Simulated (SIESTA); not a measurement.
## Worked example: self-consistent single point of Y (P-3m1, 2 atoms in the cell) in SIESTA

Method of the run: GGA PBE, numerical atomic orbitals DZP, PseudoDojo PBE standard norm-conserving potentials (rewritten from UPF to PSML) (SIESTA).

Input as run:

```
# files in the folder: Y.psml (PseudoDojo PBE standard)
SystemName  Y
SystemLabel Y

NumberOfAtoms                2
NumberOfSpecies              1
%block ChemicalSpeciesLabel
  1 39 Y
%endblock ChemicalSpeciesLabel
LatticeConstant              1.0 Ang
%block LatticeVectors
     1.819525000   -3.151510000    0.000000000
     1.819525000    3.151510000    0.000000000
     0.000000000    0.000000000    5.712810000
%endblock LatticeVectors
AtomicCoordinatesFormat      Bohr
%block AtomicCoordinatesAndAtomicSpecies
     3.438403927    1.985167563    2.793395072  1
     3.438403927   -1.985167563    8.096734727  1
%endblock AtomicCoordinatesAndAtomicSpecies

XC.functional                GGA
XC.authors                   PBE
PAO.BasisSize                DZP
PAO.EnergyShift              0.01 Ry
MeshCutoff                   300 Ry
%block kgrid.MonkhorstPack
   10   0   0  0.0
    0  10   0  0.0
    0   0   6  0.0
%endblock kgrid.MonkhorstPack
OccupationFunction           MP
OccupationMPOrder            0
ElectronicTemperature        0.1 eV

MaxSCFIterations             150
SCF.Mixer.Method             Broyden
SCF.Mixer.Weight             0.1
SCF.Mixer.History            6
SCF.DM.Tolerance             1.0E-05
Diag.ParallelOverK           true
WriteForces                  true
```

Log, with long lists cut:

```
reinit: Reading from file input.fdf

reinit: System Name: Y
reinit: System Label: Y

coor:   Atomic-coordinates input format  =     Cartesian coordinates
coor:                                            (in Bohr units)

siesta: Atomic coordinates (Bohr) and species
siesta:      3.43840   1.98517   2.79340  1        1
siesta:      3.43840  -1.98517   8.09673  1        2

siesta: System type = bulk

initatomlists: Number of atoms, orbitals, and projectors:      2    38    36

siesta: ******************** Simulation parameters ****************************
redata: Spin configuration                          = none
redata: Time-Reversal Symmetry                      = T
redata: Number of Atomic Species                    =        1
redata: Mesh Cutoff                                 =   300.0000 Ry
redata: Net charge of the system                    =     0.0000 |e|
redata: Min. number of SCF Iter                     =        0
redata: Max. number of SCF Iter                     =      150
redata: SCF convergence failure will abort job
redata: SCF mix quantity                            = Hamiltonian
redata: Mix DM or H after convergence               =   F
redata: Recompute H after scf cycle                 =   F
redata: Mix DM in first SCF step                    =   T
redata: No kicks to SCF
redata: DM Mixing Weight for Kicks                  =     0.5000
redata: Require Harris convergence for SCF          =   F
redata: Harris energy tolerance for SCF             =     0.000100 eV
redata: Require DM convergence for SCF              =   T
redata: DM tolerance for SCF                        =     0.000010
redata: Require EDM convergence for SCF             =   F
redata: EDM tolerance for SCF                       =     0.001000 eV
redata: Require H convergence for SCF               =   T
redata: Hamiltonian tolerance for SCF               =     0.001000 eV
redata: Require (free) Energy convergence for SCF   =   F
redata: (free) Energy tolerance for SCF             =     0.000100 eV
redata: Using DFT-D3 dispersion                     =   F
redata: Using Saved Data (generic)                  =   F
redata: Method of Calculation                       = Diagonalization
redata: Electronic Temperature                      =  1160.4518 K
redata: Number of TDED substeps                     =        3
redata: Dynamics option                             = Single-point calculation
redata: Save all siesta data in one NC              =   F
redata: ***********************************************************************

%block SCF.Mixers
  Broyden
%endblock SCF.Mixers

%block SCF.Mixer.Broyden
  # Mixing method
  method broyden

  # Mixing options
  weight 0.1000
  weight.linear 0.1000
  weight.prime 0.1000
  history 6
%endblock SCF.Mixer.Broyden

DM_history_depth set to one: no extrapolation allowed by default for geometry relaxation
Size of DM history Fstack: 1
Total number of electrons:    22.000000
Total ionic charge:    22.000000

* ProcessorY, Blocksize:    1  39

* Orbital distribution balance (max,min):    38    38

k-point displ. along   1 input, could be:     0.00    0.50
k-point displ. along   2 input, could be:     0.00    0.50
k-point displ. along   3 input, could be:     0.00    0.50
 Kpoints in:          360 . Kpoints trimmed:          338

siesta: k-grid: Number of k-points = 338
siesta: k-points from Monkhorst-Pack grid
siesta: k-cutoff (effective) =    17.138 Ang
siesta: k-point supercell and displacements
siesta: k-grid:    10     0     0      0.000
siesta: k-grid:     0    10     0      0.000
siesta: k-grid:     0     0     6      0.000

diag: Algorithm                                     = D&C
diag: Parallel over k                               =   F
diag: Use parallel 2D distribution                  =   F
diag: Parallel block-size                           = 39
diag: Parallel distribution                         =     1 x     1
diag: Used triangular part                          = Lower
diag: Absolute tolerance                            =  0.100E-15
diag: Orthogonalization factor                      =  0.100E-05
diag: Memory factor                                 =  1.0000

superc: Internal auxiliary supercell:     5 x     5 x     3  =      75
superc: Number of atoms, orbitals, and projectors:    150   2850   2700

                        Single-point calculation

superc: Internal auxiliary supercell:     5 x     5 x     3  =      75
superc: Number of atoms, orbitals, and projectors:    150   2850   2700

outcell: Unit cell vectors (Ang):
        1.819525   -3.151510    0.000000
        1.819525    3.151510    0.000000
        0.000000    0.000000    5.712810

outcell: Cell vector modules (Ang)   :    3.639050    3.639050    5.712810
outcell: Cell angles (23,13,12) (deg):     90.0000     90.0000    120.0000
outcell: Cell volume (Ang**3)        :     65.5174
new_DM -- step:     1
Initializing Density Matrix...

Attempting to read DM from file... Failed...
DM filled with atomic data:

InitMesh: MESH = 36 x 36 x 60 = 77760
InitMesh: Mesh cutoff (required, used) =   300.000   304.863 Ry

stepf: Methfessel-Paxton step function
       Using Hermite-Gauss polynomials of order  0

        iscf     Eharris(eV)        E_KS(eV)     FreeEng(eV)     dDmax    Ef(eV) dHmax(eV)
   scf:    1    -2213.007364    -2218.826854    -2218.843023  1.708844 -4.221519  2.567557
   scf:    2    -2218.984528    -2218.906804    -2218.922885  0.025783 -4.263701  2.192052
   scf:    3    -2219.254627    -2219.115705    -2219.132156  0.139477 -4.512785  0.081655
   scf:    4    -2219.118283    -2219.117304    -2219.133801  0.001440 -4.515388  0.026022
   scf:    5    -2219.117557    -2219.117501    -2219.134027  0.001248 -4.517316  0.005377
   scf:    6    -2219.117603    -2219.117553    -2219.134076  0.000629 -4.517261  0.002740
   [... 11 lines left out ...]
   scf:   18    -2219.117581    -2219.117581    -2219.134096  0.000014 -4.517468  0.000340
   scf:   19    -2219.117582    -2219.117581    -2219.134096  0.000013 -4.517481  0.000310
   scf:   20    -2219.117582    -2219.117582    -2219.134096  0.000011 -4.517493  0.000283
   scf:   21    -2219.117582    -2219.117582    -2219.134096  0.000010 -4.517504  0.000258
   scf:   22    -2219.117582    -2219.117582    -2219.134096  0.000009 -4.517514  0.000235

SCF Convergence by DM+H criterion
max |DM_out - DM_in|         :     0.0000091458
max |H_out - H_in|      (eV) :     0.0002349692
SCF cycle converged after 22 iterations

Using DM_out to compute the final energy and forces

siesta: E_KS(eV) =            -2219.1176

siesta: E_KS - E_eggbox =     -2219.1176

siesta: Atomic forces (eV/Ang):
     1    0.000000   -0.000007   -0.166540
     2   -0.000000    0.000006    0.166181
   Tot   -0.000000   -0.000001   -0.000359
   Max    0.166540
   Res    0.096048    sqrt( Sum f_i^2 / 3N )
   Max    0.166540    constrained

Stress tensor Voigt[x,y,z,yz,xz,xy] (kbar):        8.73        8.73       15.32        0.00        0.00       -0.00
(Free)E + p*V (eV/cell)    -2219.5809
Target enthalpy (eV/cell)    -2219.1341

siesta: Program's energy decomposition (eV):
siesta: Ebs     =      -549.972384
siesta: Eions   =      3441.960776
siesta: Ena     =       769.599242
siesta: Ekin    =       625.619256
siesta: Enl     =       228.593640
siesta: Eso     =         0.000000
siesta: Edftu   =         0.000000
siesta: DEna    =        30.004757
siesta: DUscf   =         0.530838
siesta: DUext   =         0.000000
siesta: Ex      =      -397.874854
siesta: Ec      =       -33.629685
siesta: Exc     =      -431.504539
siesta: Eharris =     -2219.117582
siesta: Etot    =     -2219.117582
siesta: FreeEng =     -2219.134096

siesta: Atomic forces (eV/Ang):
siesta:      1    0.000000   -0.000007   -0.166540
siesta:      2   -0.000000    0.000006    0.166181
siesta: ----------------------------------------
siesta:    Tot   -0.000000   -0.000001   -0.000359

siesta: Stress tensor (static) (eV/Ang**3):
siesta:     0.005451   -0.000000    0.000000
siesta:    -0.000000    0.005448    0.000000
siesta:     0.000000    0.000000    0.009561

siesta: Cell volume =         65.517376 Ang**3

siesta: Pressure (static):
siesta:                Solid            Molecule  Units
siesta:          -0.00007428         -0.00010015  Ry/Bohr**3
siesta:          -0.00681993         -0.00919518  eV/Ang**3
siesta:         -10.92672813        -14.73230221  kBar
```

The run converged in 22 iterations.

The starting cell has typed, rounded lattice constants, without a prior relaxation at this level. Its lattice was rescaled by up to half a per cent. One atom was moved a little off its site on purpose. Values carry the incompleteness of an atom-centred basis.

Cost on one core of a shared machine: roughly 40 s.
